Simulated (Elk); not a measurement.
Elk run on CaBr₂ (Pnnm, 6 atoms in the cell): self-consistent single point.

Level of theory: LDA (PW92), all-electron FP-LAPW, Elk's shipped species files, LAPW+lo basis in Elk.

```
CELL_PARAMETERS angstrom
      6.65497     0.00000     0.00000
      0.00000     6.90553     0.00000
      0.00000     0.00000     4.36577
ATOMIC_POSITIONS crystal
  Ca 0.00000 0.00000 0.00000
  Ca 0.50000 0.50000 0.50000
  Br 0.27545 0.32747 0.00000
  Br 0.72455 0.67253 0.00000
  Br 0.77545 0.17253 0.50000
  Br 0.22455 0.82747 0.50000
```

Reference input (self-consistent single point, DFT, PBEsol, all-electron FP-LAPW, Elk's shipped species files, LAPW+lo basis): xctype = 22; rgkmax = 7.5; stype = 0; swidth = 0.0001 Ha; ngridk = 2 2 3; gmaxvr = 14 1/bohr; nxoapwlo = 1. This run's input differs from it in these lines:

```diff
@@ -4,3 +4,3 @@
 xctype
-  22
+  3
```

Output, abridged:

```
│ Self-consistent loop started │
│ Loop number : 1 │
 total energy                :     -11792.7374062
│ Loop number : 2 │
 total energy                :     -11792.4780964
RMS change in Kohn-Sham potential (target) :   0.8901360254E-01 (  0.1000000000E-05)
Absolute change in total energy (target)   :   0.2593098399     (  0.1000000000E-03)
│ Loop number : 3 │
 total energy                :     -11789.4329148
RMS change in Kohn-Sham potential (target) :   0.7637951266E-01 (  0.1000000000E-05)
Absolute change in total energy (target)   :    3.110009078     (  0.1000000000E-03)
│ Loop number : 4 │
   [... lines left out ...]
Absolute change in total energy (target)   :   0.3765221300E-03 (  0.1000000000E-03)
│ Loop number : 14 │
 total energy                :     -11771.4573030
RMS change in Kohn-Sham potential (target) :   0.2576704386E-07 (  0.1000000000E-05)
Absolute change in total energy (target)   :   0.1021079497E-03 (  0.1000000000E-03)
│ Loop number : 15 │
 total energy                :     -11771.4573013
RMS change in Kohn-Sham potential (target) :   0.6941104277E-08 (  0.1000000000E-05)
Absolute change in total energy (target)   :   0.2722788486E-04 (  0.1000000000E-03)
Convergence targets achieved

│ Loop number : 16 │

Energies :
 Fermi                       :     0.991952717097E-02
 total energy                :     -11771.4573018

Density of states at Fermi energy :   0.8816622592E-05
 (states/Hartree/unit cell)

Estimated indirect band gap :   0.1572292465
 from k-point      1 to k-point      1
Estimated direct band gap   :   0.1572292465
 at k-point      1

Charges :
 core                        :    92.00000000
 valence                     :    88.00000000
 interstitial                :    9.671790461
 muffin-tins (core leakage)
  species :    1 (Ca)
   atom    1                 :    18.12679019     (  0.1952863826E-07)
   atom    2                 :    18.12679019     (  0.1952863826E-07)
  species :    2 (Br)
   atom    1                 :    33.51865729     (  0.2383969614E-04)
   atom    2                 :    33.51865729     (  0.2383969614E-04)
   atom    3                 :    33.51865729     (  0.2383969614E-04)
   atom    4                 :    33.51865729     (  0.2383969614E-04)
 total in muffin-tins        :    170.3282095
 total calculated charge     :    179.9687601
 total charge                :    180.0000000
 error                       :   0.3123993298E-01

│ Self-consistent loop stopped │
```

The run converged in 16 iterations. The count includes the last loop, which Elk runs after its targets are met. Against the reference run the gap on the mesh goes from 4.454 to 4.278 eV.

The starting cell comes from a database of computed structures (which also holds hypothetical and non-ambient phases and stackings), without a prior relaxation at this level. Values depend on the basis (sphere radii, cutoffs, local orbitals), which need not be converged.

Cost on one core of a shared machine: roughly 50 s.
